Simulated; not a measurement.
Base system: Ge₂Sb₂Te₅ in the Petrov stacking, with Ge rather than Sb in the cation layers next to the van der Waals gap (space group P-3m1, No. 164; a = 4.142 Å, c = 16.684 Å).

Level of theory: PBEsol-D3(BJ), PAW, cutoff 420 eV, spin-orbit coupling left out.

Base values:

```
Property            Value
---------------  --------
c/a ratio           4.028
Volume per atom  27.54 Å³
```

Now apply this change: a hydrostatic pressure of 9 GPa.

Task: What happens to the c/a ratio?

Result: The c/a ratio goes up by 0.211 (4.028 → 4.239).

Task: What happens to the volume per atom?

Result: The volume per atom shrinks by 3.47 Å³ to 24.07 Å³.

Load acts through the strain it causes; cell and atoms are relaxed under it. No phonon test of stability was made. Competing high-pressure phases were not computed. The final runs are not spin-polarised. The D3 term's C6 switches between coordination references near this geometry, which can add small steps to energies.
